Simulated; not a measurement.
(CdTe)13/(HgTe)5 zinc blende (001) superlattice on InSb

A (001) superlattice of 13 double layers of CdTe and 5 of HgTe (both in the zinc blende type), in-plane lattice that of InSb; the cell holds Cd13Te18Hg5.

All values below come from PBE (plane waves to 420 eV, PAW). Spin–orbit coupling is left out; with elements this heavy it can move edges by tenths of an eV. Its k-point mesh 7×7×1, Fermi–Dirac width 0.01 eV.

```
Property                                                                                Result
-----------------------------------------------------------------------  ---------------------
period                                                                                 59.42 Å
in-plane lattice vector                                                                4.696 Å
strain of bulk CdTe held on this lattice, in plane and along the normal  +0.37 %, then -0.44 %
PBE gap of the superlattice over the mesh and listed points off it               under 0.05 eV
```

```
CELL_PARAMETERS angstrom
      4.69647     0.00000     0.00000
      0.00000     4.69647     0.00000
      0.00000     0.00000    59.41756
ATOMIC_POSITIONS crystal
  Cd 0.00000 0.00000 0.00010
  Te 0.50000 0.00000 0.02775
  Cd 0.50000 0.50000 0.05551
  Te 0.00000 0.50000 0.08315
  Cd 0.00000 0.00000 0.11087
  Te 0.50000 0.00000 0.13853
  Cd 0.50000 0.50000 0.16624
  Te 0.00000 0.50000 0.19391
  Cd 0.00000 0.00000 0.22162
  Te 0.50000 0.00000 0.24930
  Cd 0.50000 0.50000 0.27700
  Te 0.00000 0.50000 0.30469
  Cd 0.00000 0.00000 0.33238
  Te 0.50000 0.00000 0.36008
  Cd 0.50000 0.50000 0.38777
  Te 0.00000 0.50000 0.41547
  Cd 0.00000 0.00000 0.44315
  Te 0.50000 0.00000 0.47086
  Cd 0.50000 0.50000 0.49852
  Te 0.00000 0.50000 0.52624
  Cd 0.00000 0.00000 0.55389
  Te 0.50000 0.00000 0.58162
  Cd 0.50000 0.50000 0.60926
  Te 0.00000 0.50000 0.63701
  Cd 0.00000 0.00000 0.66467
  Te 0.50000 0.00000 0.69236
  Hg 0.50000 0.50000 0.72041
  Te 0.00000 0.50000 0.74843
  Hg 0.00000 0.00000 0.77635
  Te 0.50000 0.00000 0.80439
  Hg 0.50000 0.50000 0.83238
  Te 0.00000 0.50000 0.86038
  Hg 0.00000 0.00000 0.88842
  Te 0.50000 0.00000 0.91634
  Hg 0.50000 0.50000 0.94436
  Te 0.00000 0.50000 0.97240
```
